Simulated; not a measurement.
Take ZrN in the rock salt structure (space group Fm-3m, No. 225; a = 4.586 Å) as the base. Axes: x, y, z lie along the cube axes.

The values are results of plane-wave PAW DFT at the r2SCAN level (unnamed code 500 eV), no spin-orbit coupling, earlier PAW set, not measurements.

Free-standing slabs (2 atom(s) a layer) normal to the z axis with 15 Å of vacuum; in-plane cell held at bulk.

One change was made to it. Results:

```json
[
 {"quantity": "excess energy per area of both faces (slab less bulk energy over the cell's area: twice a surface energy) (uncertain by up to 0.09 J/m²)", "base": "–", "after": "3.1 J/m²"},
 {"quantity": "shortest interatomic distance", "base": "2.293 Å", "after": "2.157 Å"}
]
```

Name the change that was made.
A) 6 layers
B) 2 layers
C) 3 layers
D) 5 layers

C, 3 layers. For comparison, the shortest interatomic distance in the other runs: 5 layers gives 2.178 Å; 2 layers gives 2.231 Å; 6 layers gives 2.135 Å.

Slab and bulk use different k-meshes, which limits the precision of the excess energy. No phonon test of stability was made. The final runs are not spin-polarised. An odd electron count without spin: ZrN.
